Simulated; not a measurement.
Starting geometry of a relaxation of a model of amorphous carbon (C$_{72}$), as a machine-learned potential (CHGNet) and a short ab initio anneal left it, thermal displacements included (the thermostat lags, so the frame can be far hotter than the set 300 K). It is a model cell: composition and starting density were chosen by hand, and all elements were melted together.

```xyz
72
Lattice="8.5807 0.0000 0.0000 0.0000 8.5807 0.0000 0.0000 0.0000 8.5807" Properties=species:S:1:pos:R:3 pbc="T T T"
C      3.2717     5.1642     5.0161
C      2.3412     1.1774     4.3738
C      3.3532     2.0145     0.5514
C      1.3468     4.3908     0.4018
C      0.1488     0.0386     3.5307
C      7.6028     6.9099     0.0069
C      6.6037     8.0663     6.6272
C      6.8280     8.5611     5.2503
C      7.1255     3.1775     7.0293
C      5.9995     0.6577     4.4418
C      8.2078     8.4333     4.7417
C      1.2164     1.2171     0.1242
C      6.3250     6.3021     0.2664
C      3.8656     2.0276     2.8637
C      7.6088     1.0654     2.3175
C      0.0021     6.8447     1.0783
C      4.4782     7.8813     8.1020
C      0.8690     5.1877     4.3072
C      5.6518     3.8326     7.4791
C      4.2595     6.1107     3.0332
C      0.9795     3.7991     6.4730
C      4.5636     2.8640     0.8459
C      1.2959     5.1606     1.3844
C      6.2114     2.6299     2.9042
C      8.3476     8.3387     2.0276
C      1.0951     0.0794     1.2023
C      4.3385     0.5324     6.2358
C      2.0312     0.5548     2.1714
C      8.3162     5.4897     3.4752
C      8.3692     3.6074     7.3760
C      7.7890     7.6594     7.4050
C      1.5013     0.6559     3.3678
C      5.2150     8.3944     7.0889
C      1.8973     0.6697     5.5894
C      2.4536     1.4828     7.9269
C      5.1909     4.0282     0.2816
C      1.4703     7.3482     0.7304
C      7.0348     3.0869     5.5867
C      4.6632     5.5223     4.1674
C      2.3927     6.3300     1.4098
C      4.8960     6.0838     1.7171
C      3.8796     4.6571     0.0601
C      2.8771     6.3346     2.9820
C      0.2914     3.5565     0.0344
C      0.4462     2.2678     0.6580
C      2.8899     8.2469     7.8143
C      2.3015     5.6124     4.0734
C      7.3350     3.2011     2.1453
C      4.9549     2.7307     2.2348
C      4.7372     3.9143     6.3746
C      8.1283     2.1464     1.7878
C      3.3857     4.0869     5.9555
C      2.6293     4.1227     8.2351
C      3.5896     5.7314     0.8458
C      7.4044     4.5059     1.4708
C      2.9465     1.5158     1.9061
C      5.0549     6.9832     0.4427
C      6.1574     5.0473     1.0976
C      1.7041     7.5087     7.9031
C      5.6034     3.5898     5.2838
C      6.4576     1.1349     3.1203
C      0.0258     5.5059     2.0398
C      0.6092     7.9873     7.0893
C      2.3823     3.9750     6.9021
C      3.6603     1.4471     4.1426
C      4.6430     0.8088     5.0035
C      0.5325     4.1754     5.1447
C      5.7465     4.6892     4.2744
C      2.8479     0.8211     6.6668
C      7.8170     3.8864     4.7485
C      7.1460     4.7652     4.0130
C      0.6432     0.2836     5.8931
```

All values below come from PBE-D3(BJ), scalar-relativistic without spin-orbit coupling (plane waves to 420 eV, PAW). Sampling: one k-point at (1/4, 1/4, 1/4); Fermi-Dirac width 0.05 eV; no spin polarisation. One k-point is coarse where levels lie close to the Fermi energy, as here: forces can move by some tenths of an eV/Å on a denser mesh. The cell may change its volume, not its shape.

Cut-offs for bonds: C-C 1.82 Å.

### Question
What does the relaxation do?

### Answer
The energy falls by 250 meV/atom in 17 steps, and the largest force component goes from 8.47 to 0.026 eV/Å. The calculation finished and met its thresholds. The volume changes by +5.6 %, to 666.9 Å³ (the energy change holds a step of up to some meV/atom where a fresh plane-wave basis is taken at the new cell). Stress components of up to 6.9 GPa stay. Mean coordination at one set of cut-offs (metal atoms count anions alone where O, N, F or Cl are present): C 3.14 to 3.17.

### Question
How do the atoms move (Å, apart from the cell's own change and a common shift)?

### Answer

| atom | dx | dy | dz |
|---|---|---|---|
| C41 | -0.55 | 0.44 | -0.18 |
| C58 | 0.11 | -0.13 | -0.53 |
| C55 | 0.13 | -0.26 | -0.44 |
| C35 | 0.25 | -0.28 | 0.37 |
| C38 | -0.29 | 0.43 | 0.00 |
| C2 | 0.28 | -0.39 | 0.20 |
| C32 | 0.31 | -0.32 | 0.19 |
| C72 | 0.28 | -0.33 | 0.10 |
| C60 | -0.07 | 0.43 | -0.10 |
| C5 | 0.36 | -0.21 | 0.15 |
| C34 | 0.29 | -0.18 | 0.24 |
| C66 | 0.31 | 0.25 | 0.09 |
| C69 | 0.30 | -0.15 | 0.21 |
| C11 | 0.33 | 0.01 | 0.21 |
| C20 | -0.26 | 0.24 | -0.15 |
| C40 | -0.31 | -0.16 | 0.12 |
| C51 | -0.18 | -0.20 | -0.24 |
| C52 | -0.07 | 0.35 | -0.04 |
| C9 | -0.24 | 0.25 | -0.10 |
| C62 | -0.20 | -0.05 | -0.28 |
| C48 | -0.10 | -0.15 | -0.29 |
| C8 | 0.31 | 0.01 | 0.11 |
| C29 | -0.06 | -0.13 | -0.27 |
| C43 | -0.28 | -0.06 | -0.09 |
| C25 | 0.19 | -0.03 | 0.23 |
| C61 | 0.21 | 0.14 | 0.16 |
| C39 | -0.20 | 0.08 | -0.20 |
| C27 | 0.23 | 0.12 | 0.12 |
| C68 | -0.08 | 0.25 | -0.13 |
| C64 | -0.21 | 0.15 | -0.13 |
| C10 | 0.25 | 0.09 | 0.11 |
| C1 | 0.02 | 0.00 | -0.28 |
| C42 | -0.24 | 0.14 | 0.02 |
| C21 | -0.21 | 0.13 | -0.09 |
| C54 | -0.24 | 0.10 | 0.02 |
| C18 | -0.03 | -0.10 | -0.24 |
| C46 | 0.19 | 0.02 | 0.17 |
| C56 | 0.22 | -0.10 | 0.07 |
| C70 | -0.16 | 0.19 | 0.07 |
| C3 | 0.19 | -0.08 | 0.16 |
| C19 | -0.17 | -0.15 | -0.11 |
| C14 | 0.13 | -0.18 | 0.11 |
| C65 | 0.21 | -0.08 | 0.10 |
| C45 | -0.14 | -0.15 | -0.14 |
| C71 | -0.04 | 0.16 | -0.18 |
| C53 | -0.19 | 0.08 | -0.13 |
| C36 | -0.18 | 0.05 | -0.15 |
| C44 | -0.22 | 0.00 | 0.05 |
| C15 | 0.00 | -0.22 | 0.04 |
| C16 | -0.14 | 0.08 | 0.16 |
| C47 | -0.18 | -0.05 | -0.11 |
| C37 | -0.17 | -0.08 | 0.10 |
| C24 | 0.03 | -0.04 | -0.20 |
| C6 | -0.08 | 0.12 | 0.14 |
| C26 | 0.10 | 0.02 | 0.17 |
| C7 | 0.15 | 0.10 | 0.04 |
| C28 | 0.15 | 0.00 | 0.10 |
| C12 | 0.04 | -0.02 | 0.17 |
| C63 | 0.04 | -0.04 | 0.16 |
| C33 | 0.17 | -0.01 | 0.00 |
| C67 | -0.14 | 0.08 | -0.06 |
| C31 | 0.01 | 0.03 | 0.16 |
| C50 | -0.08 | 0.08 | -0.12 |
| C4 | -0.04 | -0.15 | -0.03 |
| C23 | -0.13 | -0.07 | -0.03 |
| C59 | 0.01 | 0.05 | 0.14 |
| C30 | -0.09 | 0.00 | -0.10 |
| C49 | -0.02 | -0.07 | 0.11 |
| C22 | -0.03 | 0.02 | 0.12 |
| C17 | 0.10 | -0.05 | 0.03 |
| C57 | 0.09 | 0.04 | 0.05 |
| C13 | 0.00 | -0.04 | 0.08 |
